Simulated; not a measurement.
Diamond (C, lowered to I4_1/amd by the stress), r2SCAN, rigid bands run with an electronic-structure code: Condition of this run: biaxial stress in (001) of 22 GPa (compression positive) (the target of the relaxation). band gap 4.14 eV, N_c = 3.59e19 cm⁻³ and N_v = 1.83e19 cm⁻³ at 300 K, conductivity masses along z (a = (0.00, 1.75, 1.79) Å; b = (1.75, 0.00, 1.79) Å; c = (1.75, 1.75, 0.00) Å) of 0.281 mₑ (electrons) and 0.291 mₑ (holes). Take k_BT = 0.02585 eV.

Problem. What built-in voltage has an abrupt junction with N_A = 1e17 and N_D = 1e17 cm⁻³, all dopants ionised?

Solution. V_bi = E_g/e − (k_BT/e) ln(N_c N_v/(N_A N_D)) = 4.14 − 0.02585 × 11.09 = 3.85 V. It follows the computed gap one for one.

Problem. A film of it is 8 nm thick, with its normal along the direction named. Estimate the confinement energies in an infinite well.

Solution. ħ²π²/(2m t²) = 0.376 eV·nm²/(m/mₑ × t²) gives 20.9 meV for electrons and 20.2 meV for holes, so the gap would widen to about 4.18 eV. Finite barriers and nonparabolic bands lower this, and with several valleys or bands the heaviest mass along the normal sets the lowest level, not this average.

Problem. What thermal injection velocity √(2k_BT/πm) limits a ballistic channel along the direction named?

Solution. 1.01e7 cm/s for electrons and 9.97e6 cm/s for holes, a ratio of √(m_h/m_e) = 1.02, for dilute carriers.

Rigid, parabolic bands with the computed gap; masses take one relaxation time for all states. Spin-orbit coupling is left out. Geometry: cell and atoms relaxed with PBEsol.
